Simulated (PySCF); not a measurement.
PySCF 2.14.0, HF/def2-svp, df: Cd(Et)(tBu) (C[CH2][Cd][C](C)(C)C), 21 atoms. The geometry is a generated start, not checked to be a minimum at this level.

task: energy
method: hf
basis: def2-svp
two-electron scheme: density fitting
mol.max_memory: 3000 MB
mf.max_cycle: 100
mf.init_guess: minao (default)
mf.DIIS: CDIIS (default)
mf.diis_space: 8 (default)
mf.conv_tol: 1e-09 (default)
effective core potentials: those of the basis set, past Kr
basis functions: 185

```xyz
21

Cd     0.1102    -0.3092    -0.8447
C     -0.2581    -0.4473    -3.0692
C     -1.4350     0.4440    -3.4737
H     -0.4754    -1.4789    -3.3628
H      0.6339    -0.1346    -3.6225
H     -1.2413     1.4923    -3.2310
H     -2.3563     0.1370    -2.9725
H     -1.6167     0.3866    -4.5525
C      0.4177    -0.0597     1.3662
C     -0.9127     0.1500     2.0930
C      1.0877    -1.3258     1.9071
C      1.3294     1.1399     1.6338
H     -0.7507     0.2536     3.1721
H     -1.5832    -0.6995     1.9376
H     -1.4142     1.0564     1.7443
H      0.4557    -2.2035     1.7464
H      2.0513    -1.4982     1.4192
H      1.2699    -1.2396     2.9846
H      2.2955     1.0187     1.1355
H      0.8710     2.0683     1.2817
H      1.5212     1.2494     2.7073
```

Charge 0 and multiplicity 1 are set for this test and not shown to be the ground state.

One run each on 2 threads, 1 BLAS thread. Values of level_shift (Hartree) tried: 0 (default), 0.1, 0.3, 1.

Task: How does the count of Fock builds change with level_shift (Hartree), and where is it least?

Result: Fewest Fock builds, within one of each other: 0 (default) with 14, 0.1 with 15. The count rises to 32 at 1. All converge to one solution.

| level_shift (Hartree) | Fock builds | end |
|---|---|---|
| 0 (default) | 14 | same solution |
| 0.1 | 15 | same solution |
| 0.3 | 18 | same solution |
| 1 | 32 | same solution |
